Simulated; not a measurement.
Take MgS in the rock salt structure (space group Fm-3m, No. 225) as the base.

```
CELL_PARAMETERS angstrom
      0.00000     2.61484     2.61484
      2.61484     0.00000     2.61484
      2.61484     2.61484     0.00000
ATOMIC_POSITIONS crystal
  Mg 0.00000 0.00000 0.00000
  S  0.50000 0.50000 0.50000
```

Cartesian axes are those of the cell as printed.

Level of theory: PBE (PAW, without spin-orbit coupling).

Strains are applied to the cell and any free atomic positions relax.

One change was made to it. Results:

```csv
quantity,base,after
electron mass,"0.52 mₑ along k, 0.29 mₑ across (at X)","0.51 mₑ along k, 0.30 mₑ across (at X)"
band gap,2.76 eV,2.71 eV
smallest direct gap,3.60 eV,3.73 eV
"valence-band top at Γ (three highest levels, from the VBM)","0.00, 0.00, 0.00 eV","0.00, 0.00, -0.09 eV"
```

**Question.** Which of these changes matches the shifts?
(A) uniaxial strain ε_zz = −3.00 %
(B) uniaxial strain ε_zz = +1.50 %
(C) uniaxial strain ε_zz = +3.00 %
(D) uniaxial strain ε_zz = −2.00 %

**Answer.** D, uniaxial strain ε_zz = −2.00 %. For comparison, the valence-band top at Γ in the other runs: uniaxial strain ε_zz = −3.00 % gives 0.00, 0.00, -0.14 eV; uniaxial strain ε_zz = +1.50 % gives 0.00, -0.06, -0.06 eV; uniaxial strain ε_zz = +3.00 % gives 0.00, -0.12, -0.12 eV.

Masses are band curvatures over ±0.01 Å⁻¹ around the edge. Along k means along the line from Γ to the band edge. Stability against distortions was not tested.
